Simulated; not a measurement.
Start of a relaxation of PtTe2 on PtTe2 (PtTe2 octahedral (1T); facing atoms over hollows or bridges):

```xyz
6
Lattice="3.9735 0.0000 0.0000 -1.9867 3.4411 0.0000 0.0000 0.0000 26.6600" Properties=species:S:1:pos:R:3 pbc="T T T"
Te     1.9867     1.1470     9.0000
Pt     0.0000     0.0000    10.3900
Te     0.0000     2.2941    11.7800
Te     1.9867     1.1470    14.8800
Pt     0.0000     2.2941    16.2700
Te     0.0000     0.0000    17.6600
```

Method: PBE+D3(BJ) (plane waves to 420 eV, PAW). Scalar-relativistic, without spin–orbit coupling. Its k-point mesh 12×12×1, Fermi–Dirac width 0.05 eV. A dipole correction is on.

Held fixed: the whole cell; free forces relaxed under 0.012 eV/Å.

Task: What does it relax into, and how much energy is released?

Result: The energy falls by 0.076 eV, and the end has space group P3m1, which the start had and the run cannot lower; the largest move of an atom within the cell is 0.220 Å (Te4).

```xyz
6
Lattice="3.9735 0.0000 0.0000 -1.9867 3.4411 0.0000 0.0000 0.0000 26.6600" Properties=species:S:1:pos:R:3 pbc="T T T"
Te     1.9867     1.1470     9.1810
Pt     0.0000     0.0000    10.5986
Te     0.0000     2.2941    11.9892
Te     1.9867     1.1470    14.6600
Pt     0.0000     2.2941    16.0661
Te     0.0000     0.0000    17.4852
```
